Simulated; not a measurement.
The reference is TaC in the rock salt structure (space group Fm-3m, No. 225; a = 4.4760 Å; relaxed with 0.1 eV smearing). Axes: x, y, z lie along the cube axes.

(Cell as relaxed with PBE.)

Levels (PAW, earlier PAW set): PBE (420 eV, no spin-orbit coupling); r2SCAN (500 eV, spin-orbit coupling left out).

Each level relaxes its own structure.

| base | PBE | r2SCAN |
|---|---|---|
| volume per atom | 11.21 Å³ | 11.11 Å³ |
| lattice parameter a | 4.476 Å | 4.463 Å |
| band gap | zero | zero |

The change: uniaxial stress, 5 GPa tension along z, with the cell and atoms free to relax against it.

| quantity | PBE | r2SCAN |
|---|---|---|
| mean lateral Poisson ratio | 0.14 | 0.15 |
| energy relative to the base (free energy F) | +1.3 meV/atom | +1.3 meV/atom |
| secant Young's modulus along z | 660 GPa | 690 GPa |
| shortest interatomic distance | 2.236 Å | 2.229 Å |

PBE's secant Young's modulus along z lies slightly below r2SCAN's; PBE's shortest interatomic distance lies 0.007 Å above r2SCAN's (0.3 %); the two agree on the energy relative to the base. Neither level is exact; r2SCAN is the comparison here, not a measurement.

Load acts through the strain it causes; cell and atoms are relaxed under it. Stability under load was not tested beyond the relaxation. The final runs are not spin-polarised. An odd electron count without spin: TaC.
